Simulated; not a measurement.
Consider the following.

```yaml
crystal:
  lattice:
    - [2.26356, 1.30687, 3.88941]
    - [-2.26356, 1.30687, 3.88941]
    - [0.00000, -2.61373, 3.88941]
  atoms:
    - { symbol: Bi, position: [0.23594, 0.23594, 0.23594] }
    - { symbol: Bi, position: [0.76406, 0.76406, 0.76406] }
```

Level of theory: PBEsol with spin-orbit coupling, rigid bands (plane waves, PAW). Condition of this run: spin-orbit coupling switched on. How the cell was made: cell and atoms relaxed with PBEsol.

### Question
Is this a good metal at this level?

### Answer
No. No gap is resolved, and few carriers conduct, as in a semimetal or a zero-gap semiconductor. N(E_F) = 0.0171 states/eV a cell at 300 K and the Drude plasma energy along the best axis is 0.47 eV, against 9 to 13 eV for Cu, Ag and Al at such levels.
